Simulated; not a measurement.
A working input for a (001) slab of MnO (cut from a parent of space group no. 225; 8 atoms in the cell) (DFT, PBE, plane waves, PAW files):

Input:
```yaml
crystal:
  lattice:
    - [3.12243900, 0.00000000, 0.00000000]
    - [-3.12243900, 3.12243900, 0.00000000]
    - [0.00000000, 0.00000000, 20.67170000]
  atoms:
    - { symbol: Mn, position: [0.00000000, 0.00000000, 0.44620900], spin: 4.0 }
    - { symbol: Mn, position: [0.00000000, 0.50000000, 0.33862700], spin: 4.0 }
    - { symbol: Mn, position: [0.00000000, 0.00000000, 0.66137300], spin: 4.0 }
    - { symbol: Mn, position: [0.00000000, 0.50000000, 0.55379100], spin: 4.0 }
    - { symbol: O, position: [0.00000000, 0.50000000, 0.44620900] }
    - { symbol: O, position: [0.00000000, 0.00000000, 0.33862700] }
    - { symbol: O, position: [0.00000000, 0.50000000, 0.66137300] }
    - { symbol: O, position: [0.00000000, 0.00000000, 0.55379100] }
basis:
  ecutwfc: 420.0
kpoints:
  mp_grid:
    grid: [5, 5, 1]
hamiltonian:
  xc: pbe
  pseudopotentials:
    paw: { folder: ./paw }
    kind: paw
magnetization:
  spin_polarized: true
scf:
  occupations:
    method: methfessel_paxton
    width: 0.272
output:
  forces: true
  eigenvalues: true
  stress: true
```

The run converged in 16 iterations: free energy E − TS (on the zero of these files) -17864.115 eV; Fermi level (on the code's own zero) 4.15 eV; pressure averaged over the cell with its vacuum -1.65 GPa; largest force (vector length) 0.187 eV/Å; size of the cell's spin moment 19.34 μB. Each of these slips is then made, one at a time:

(1)
```diff
-    - { symbol: Mn, position: [0.00000000, 0.00000000, 0.44620900], spin: 4.0 }
-    - { symbol: Mn, position: [0.00000000, 0.50000000, 0.33862700], spin: 4.0 }
-    - { symbol: Mn, position: [0.00000000, 0.00000000, 0.66137300], spin: 4.0 }
-    - { symbol: Mn, position: [0.00000000, 0.50000000, 0.55379100], spin: 4.0 }
+    - { symbol: Mn, position: [0.00000000, 0.00000000, 0.44620900] }
+    - { symbol: Mn, position: [0.00000000, 0.50000000, 0.33862700] }
+    - { symbol: Mn, position: [0.00000000, 0.00000000, 0.66137300] }
+    - { symbol: Mn, position: [0.00000000, 0.50000000, 0.55379100] }
```

(2)
fractional positions typed under position_ang

**Question.** How does each altered input end?

**Answer.** 
(1) A spin-polarised run without starting moments. The run converged in 17 iterations, and against the sound input the free energy hardly moves (within 1 meV/atom), the largest force stays at 0.187 eV/Å and the size of the net moment stays at 2.42 μB/atom.

(2) Fractional and Cartesian coordinates mixed up. The run was refused before the first iteration and gave no result.
```
SCF: the overlap matrix is not positive definite, so this SCF or pass stopped before solving anything: energies and bands computed with it would not be physical. [...]
```

The starting cell comes from a database of computed structures (which also holds hypothetical and non-ambient phases and stackings), without a prior relaxation at this level. The slab is cut from that crystal, and its faces are unrelaxed. Its lattice was rescaled in the plane by a random factor within 2.5 % of one. The magnetic order is the one reached from the typed start; others were not searched systematically. The program warned that, by what it read of turns of the moments, another magnetic order lies lower. Without a gap this mesh is coarse (it stands for a supercell whose shortest in-plane vector is 16 Å).

Left out of this page: 5 runs of the series with a known weakness of the program.
